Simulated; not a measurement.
Subject: the formation energy of Al3GaAs4 (P-4m2) from the elements. Reaction: Ga (Cmce) + 4 As (R-3m) + 3 Al (fcc) → Al3GaAs4 (P-4m2). Negative: the products are lower in energy. The value is per atom of the solid.

Al3GaAs4 (P-4m2), 8 atoms in the cell; this is a structure built by hand that this text hasn't matched to a measured one, k-point mesh 8×8×4 on the run's own vectors.
```
CELL_PARAMETERS angstrom
      4.00973     0.00000     0.00000
      0.00000     4.00973     0.00000
      0.00000     0.00000    11.32641
ATOMIC_POSITIONS crystal
  Ga 0.00000 0.00000 0.00000
  As 0.50000 0.00000 0.12576
  Al 0.50000 0.50000 0.25014
  As 0.00000 0.50000 0.37505
  Al 0.00000 0.00000 0.50000
  As 0.50000 0.00000 0.62495
  Al 0.50000 0.50000 0.74986
  As 0.00000 0.50000 0.87424
```

Ga (Cmce), 4 atoms in the cell, k-point mesh 16×16×14 on the run's own vectors. Conventional cell: a = 4.512 Å, b = 7.630 Å, c = 4.507 Å, α = β = γ = 90.00°.

As (R-3m), 2 atoms in the cell, k-point mesh 12×12×12 on the run's own vectors. Conventional cell: a = b = 3.784 Å, c = 10.104 Å, α = β = 90.00°, γ = 120.00°.

Al (fcc, Fm-3m), 1 atom in the cell, k-point mesh 26×26×26 on the run's own vectors. Conventional cell: a = b = c = 3.9834 Å, α = β = γ = 90.00°.

Computed with an electronic-structure code (plane waves, PAW), the program's default PAW set, cutoff 420 eV, 500 eV for r2SCAN. The structures are at rest with PBE+D3(BJ); other levels are single points on them. HSE06 runs on coarser k-point meshes, mended by the PBE difference between the two meshes. Some cells are metallic or hold partly filled levels, where a hybrid on a coarse mesh is less sure. Neutral cells; Fermi-Dirac smearing of at most 0.10 eV in the solids, energies taken to zero width. The lattices are those relaxed with PBE+D3(BJ), so at other levels the solids can be strained, which adds to the spread. A dispersion term (D3(BJ), or D4 for r2SCAN) was computed beside these levels and is taken off wherever the name lacks it. No zero-point or thermal terms. The structures are the rest points that the relaxations reached, not proven lowest.

Problem. What is the computed value (PBE)?

Solution. -0.46 eV/atom, for Ga (Cmce) + 4 As (R-3m) + 3 Al (fcc) → Al3GaAs4 (P-4m2).

Problem. What do the other levels give, and how wide is the spread?

Solution. 
```csv
Level,value (eV/atom),less PBE
PBE+D3(BJ),-0.39,0.07
r2SCAN+D4,-0.57,-0.11
HSE06,-0.60,-0.14
```

The levels shown span 0.21 eV/atom, from HSE06 (-0.60) to PBE+D3(BJ) (-0.39).

The program is an electronic-structure code.
